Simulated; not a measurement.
A computed series for WS2: response to strain

The reference is WS₂ in the 2H-MoS2 type structure (space group P6_3/mmc, No. 194; a = 3.1148 Å, c = 11.7731 Å; layered, stacked along the Cartesian z axis). Axes: x lies along a and z along c of the hexagonal cell.

Strains are applied to the cell and any free atomic positions relax; under biaxial strain the out-of-plane vector relaxes too.

Levels (PAW): PBEsol-D3(BJ) (420 eV, without spin-orbit coupling); r2SCAN (500 eV, no spin-orbit coupling); HSE06 (420 eV, no SOC).

Band gaps by level, all at the geometries relaxed with PBEsol-D3(BJ):

```tsv
case	PBEsol-D3(BJ)	r2SCAN	HSE06
base	0.65 eV	0.81 eV	1.19 eV
biaxial strain +0.70 %, plane normal [001], relaxed out of plane	0.66 eV	0.81 eV	1.19 eV
isotropic strain +0.44 %	0.69 eV	?	?
uniaxial strain ε_yy = +4.71 %	0.68 eV	?	?
```

Question: Some entries are withheld; estimate them.

Answer: 
- isotropic strain +0.44 %, r2SCAN: 0.84 eV
- isotropic strain +0.44 %, HSE06: 1.23 eV
- uniaxial strain ε_yy = +4.71 %, r2SCAN: 0.82 eV
- uniaxial strain ε_yy = +4.71 %, HSE06: 1.22 eV

Single points use the geometry relaxed with PBEsol-D3(BJ). HSE06 gaps are upper bounds (no full band path). With W present, leaving out spin-orbit coupling can change the band edges. Stability against distortions was not tested.
